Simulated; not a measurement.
# CdSe, response to strain

Take CdSe in the wurtzite structure (space group P6_3mc, No. 186; a = 4.302 Å, c = 7.021 Å) as the base. Axes: x lies along a and z along c of the hexagonal cell.

Strains are applied to the cell and any free atomic positions relax; under biaxial strain the out-of-plane vector relaxes too.

The values are results of PBEsol (plane waves to 420 eV, PAW, without spin-orbit coupling), not measurements.

| case | band gap | volume per atom |
|---|---|---|
| base | 0.54 eV | 28.13 Å³ |
| biaxial strain −3.00 %, plane normal [001], relaxed out of plane | [?] | [?] |
| biaxial strain −2.40 %, plane normal [001], relaxed out of plane | 0.48 eV | 27.39 Å³ |
| biaxial strain −1.80 %, plane normal [001], relaxed out of plane | 0.50 eV | 27.58 Å³ |
| biaxial strain −1.20 %, plane normal [001], relaxed out of plane | 0.52 eV | 27.77 Å³ |
| biaxial strain −0.60 %, plane normal [001], relaxed out of plane | 0.53 eV | 27.95 Å³ |

What belongs in the blanks?


- biaxial strain −3.00 %, plane normal [001], relaxed out of plane, band gap: 0.45 eV
- biaxial strain −3.00 %, plane normal [001], relaxed out of plane, volume per atom: 27.20 Å³

No phonon test of stability was made.

The program is a quantum-chemistry and plane-wave code.
